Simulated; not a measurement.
Some atoms of an NVE trajectory of PbTiO3 (tetragonal perovskite), cell Ti18Pb18O54, begun in the crystal structure, above the temperature where the real material changes phase or loses its order [in the run: it stayed crystalline; mean temperature 1447 K (target 1440 K); density 6.86 g/cm³, volume +16 % from the start crystal's; under uneven stress (diagonal components 1.3 GPa apart); cell edges 0, +3, +14 % from the start crystal's; besides heat or pressure, so large a change may be the level's miss, or another phase or state]; time step 1.5 fs, velocity Verlet. Level of theory: PBE (plane waves, PAW). On the run's last frame a denser k-mesh moved the forces by 0.027 eV/Å rms, the static pressure by -0.04 GPa and the free energy by -2 meV/atom, which is about how far such values are converged.

| atom | mass (u) | x y z (Å) | v (Å/fs) | F (eV/Å) |
|---|---|---|---|---|
| O11 | 15.999 | 2.29528 6.17315 0.52583 | -0.012919 0.002047 -0.009733 | -0.4455 0.3173 1.4366 |
| Pb20 | 207.200 | 0.11662 4.11170 4.46795 | 0.000375 0.000108 0.001158 | 0.1625 0.4813 -0.2019 |
| O81 | 15.999 | 9.90104 10.16422 0.87106 | 0.006164 -0.009080 -0.002394 | -0.6499 0.1544 1.8877 |
| O83 | 15.999 | 10.20648 8.36963 3.03041 | -0.006793 -0.008512 -0.011809 | 0.1139 -2.1580 -0.0793 |

Task: Give their positions one step later.

Result: x' = x + vΔt + FΔt²/(2m), with 1 eV/(Å·u) = 0.0096485 Å/fs².
| atom | x' y' z' (Å) |
|---|---|
| O11 | 2.27560 6.17643 0.51221 |
| Pb20 | 0.11719 4.11189 4.46968 |
| O81 | 9.90984 10.15071 0.86875 |
| O83 | 10.19637 8.35540 3.01264 |
